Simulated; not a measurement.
# Effect of biaxial strain +0.42 %, plane normal [111], relaxed out of plane on InP

The reference is InP in the zinc blende structure (space group F-43m, No. 216; a = 5.960 Å). Axes: x, y, z lie along the cube axes.

Now apply this change: biaxial strain +0.42 %, plane normal [111], relaxed out of plane (Cartesian); in-plane vectors clamped, the third vector and the atoms free.

Calculations: PBE (PAW, without spin-orbit coupling). Settings: 10×10×10 k-points, 0.05 eV Fermi–Dirac smearing.

| quantity | base | changed | shift |
|---|---|---|---|
| volume per atom | 26.46 Å³ | 26.62 Å³ | +0.16 Å³ |
| space group | F-43m (No. 216) | R3m (No. 160) | – |
| energy relative to the base (free energy F) | 0 meV/atom | +0.4 meV/atom | +0.4 meV/atom |
| band gap | 0.44 eV | 0.38 eV | -0.06 eV |
| gap character | direct at Γ | direct at Γ | – |
| electron mass | 0.037 mₑ (at Γ) | 0.034 mₑ (at Γ) | – |
| valence-band top at Γ (three highest levels, from the VBM) | 0.00, 0.00, 0.00 eV | 0.00, -0.04, -0.04 eV | – |
| valley order (the lowest conduction-band minima on the path, energy above the VBM, named in the base's zone) | Γ 0.44 eV; L along ⟨111⟩ 1.38 eV; X along ⟨100⟩ 1.85 eV | Γ 0.38 eV; L along [111] 1.29 eV; L along [1-1-1] 1.36 eV; X along [001] 1.83 eV | – |
| out-of-plane strain | – | -0.23 % | – |
| mean in-plane stress (compression positive) | – | -0.5 GPa | – |

Effective masses come from finite differences of ±0.01 Å⁻¹. Whether these cells are dynamically stable was not tested. k-point labels follow each cell's own Brillouin zone.
